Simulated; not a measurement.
**Response to strain in Ru**

Consider Ru in the hcp (Mg type) structure (space group P6_3/mmc, No. 194; a = 2.722 Å, c = 4.294 Å; relaxed with 0.1 eV smearing). Axes: x lies along a and z along c of the hexagonal cell.

Strains are applied to the cell and any free atomic positions relax.

The values are results of PBE, no SOC, not measurements.

Notes on the quantities. pressure: mean of the normal stresses, compression positive; energy relative to the base: free energy F.

```
variant                         pressure  energy relative to the base  shortest interatomic distance
------------------------------  --------  ---------------------------  -----------------------------
base                             0.0 GPa                   0 meV/atom                     5.028 bohr
uniaxial strain ε_xx = −3.00 %  10.3 GPa                 +24 meV/atom                     4.989 bohr
uniaxial strain ε_xx = −2.50 %   8.4 GPa                 +16 meV/atom                     5.001 bohr
uniaxial strain ε_xx = −2.00 %   6.6 GPa                 +10 meV/atom                     5.006 bohr
uniaxial strain ε_xx = −1.00 %   3.2 GPa                +2.5 meV/atom                     5.017 bohr
uniaxial strain ε_xx = −0.50 %   1.6 GPa                +0.6 meV/atom                     5.022 bohr
uniaxial strain ε_xx = +0.50 %  -1.5 GPa                +0.6 meV/atom                     5.030 bohr
uniaxial strain ε_xx = +1.50 %  -4.3 GPa                +5.2 meV/atom                     5.034 bohr
uniaxial strain ε_xx = +2.00 %  -5.6 GPa                +9.1 meV/atom                     5.036 bohr
uniaxial strain ε_xx = +2.50 %  -6.9 GPa                 +14 meV/atom                     5.037 bohr
```

Whether these cells are dynamically stable was not tested. The final runs are not spin-polarised.
